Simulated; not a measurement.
Base system: Pb in the fcc (Cu type) structure (space group Fm-3m, No. 225; a = 4.934 Å; relaxed with 0.1 eV smearing). Axes: x, y, z lie along the cube axes.

Computed with PBEsol, spin-orbit coupling left out.

Perturbation: the cell is compressed by 1.00 % along z with no lateral relaxation; the atoms relax in the strained cell.

Problem. Predict the stress tensor and what it implies for the stiffness.

Solution. Stress of the strained cell less that of the base (GPa, compression positive):
```
    0.4     0.0     0.0
    0.0     0.4     0.0
    0.0     0.0     0.6
```

Then −Δσ_ii/ε with ε = -0.0100 gives relaxed-ion elastic constants: C33 ≈ 59 GPa, C13 ≈ 44 GPa and C23 ≈ 44 GPa.

No phonon test of stability was made.
